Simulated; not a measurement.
**A computed series for RbBr: response to strain**

Base system: RbBr in the rock salt structure (space group Fm-3m, No. 225; a = 7.018 Å).

Strains are applied to the cell and any free atomic positions relax.

The values are results of DFT with PBE, PAW potentials and a 420 eV plane-wave cutoff, no SOC, not measurements.

Notes on the quantities. energy relative to the base: free energy F.

```tsv
isotropic strain (%)	energy relative to the base (meV/atom)
-2	6.2
-1	1.5
0	0.0
0.5	0.3
1	1.4
1.5	3.0
2	5.3
2.5	?
3	11.5
```

### Question
Fit ΔE = Aε² + Bε³ (ε in %) to the rows shown and predict the withheld row.

### Answer
Least squares on the printed values gives A = 1.44 and B = -0.054 meV/atom (largest residual 0.1 meV/atom); this predicts 8.1 meV/atom, and the run gives 8.1 meV/atom, in agreement.

No phonon test of stability was made.
